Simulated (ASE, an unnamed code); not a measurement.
MgH2 (rutile type), cell Mg24H48, with the crystal as the starting point [in the CHGNet run: it stayed crystalline; mean temperature 428 K (target 450 K); density 1.40 g/cm³; mean pressure 0.9 GPa against a target of 0], 450 K. 6 frames were taken from MD with the machine-learned potential CHGNet 0.3.0 (ASE) and computed both with PBE in the unnamed code and with the machine-learned potential CHGNet 0.3.0.

```yaml
plane_wave_cutoff: 420 eV
k-points: Γ only
Fermi-Dirac width: 0.039 eV
spin: not polarised; no spin-orbit coupling
```

The cell was prepared with CHGNet: settle: 740 steps of 0.5 fs, 450 K, Langevin with a Berendsen-type barostat every 10 steps; hold: 300 steps, 450 K, NVT (Langevin) at the mean cell. A crystal that survives about a picosecond in a small periodic cell needn't be the stable phase at this temperature. Nuclei are classical, so zero-point motion is missing. On the run's last frame a denser k-mesh moved the forces by 0.017 eV/Å rms, the static pressure by -0.37 GPa and the free energy by -17 meV/atom, which is about how far such values are converged.

### Question
Is the potential accurate for this state? Give its errors.

### Answer

The rms force component in DFT is 0.51 eV/Å. The rms force difference, CHGNet less DFT is 0.220 eV/Å and the relative force difference is 43 %. The slope of CHGNet against DFT forces comes out as 0.63 and the rms difference of relative energies is 5.3 meV/atom. The spread of DFT energies over the frames is 9.3 meV/atom, the static pressure, CHGNet less DFT is +0.22 GPa and the force difference by element is H 0.185, Mg 0.276 eV/Å.
Forces are off by 43 % of their rms size. The potential was trained on another code's PBE and PBE+U relaxation paths of database crystals (MPtrj), so part of the difference may be that of settings. A denser k-mesh moves the DFT forces of one frame by only 0.017 eV/Å rms, far less than the force difference, but its pressure by -0.37 GPa, more than the pressure difference, which is therefore not resolved at Γ only.
